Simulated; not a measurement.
The reference is RbBr in the rock salt structure (space group Fm-3m, No. 225; a = 7.018 Å). Axes: x, y, z lie along the cube axes.

The values are results of PBE/PAW, spin-orbit coupling left out, not measurements.

For the base:

| Property | Value |
|---|---|
| Valence-band top at Γ | 0.00, 0.00, 0.00 eV |
| Volume per atom | 43.20 Å³ |
| Valley order | Γ 4.19 eV; X along ⟨100⟩ 5.67 eV |

It is then changed as follows: compressive biaxial strain of 2.50 % in the plane normal to [111], as in epitaxy on a mismatched substrate; the out-of-plane cell vector and the atoms relax.

Question: What happens to the valence-band top at Γ, volume per atom and valley order?

Answer: The valence-band top at Γ (three highest levels, from the VBM) changes from 0.00, 0.00, 0.00 eV to 0.00, 0.00, -0.08 eV; the volume per atom decreases by 1.09 Å³ to 42.11 Å³; the valley order (the lowest conduction-band minima on the path, energy above the VBM, named in the base's zone) goes from Γ 4.19 eV; X along ⟨100⟩ 5.67 eV to Γ 4.21 eV; X along [010] 5.62 eV.

The levels and masses belong to the bands next to the band gap. Whether these cells are dynamically stable was not tested.
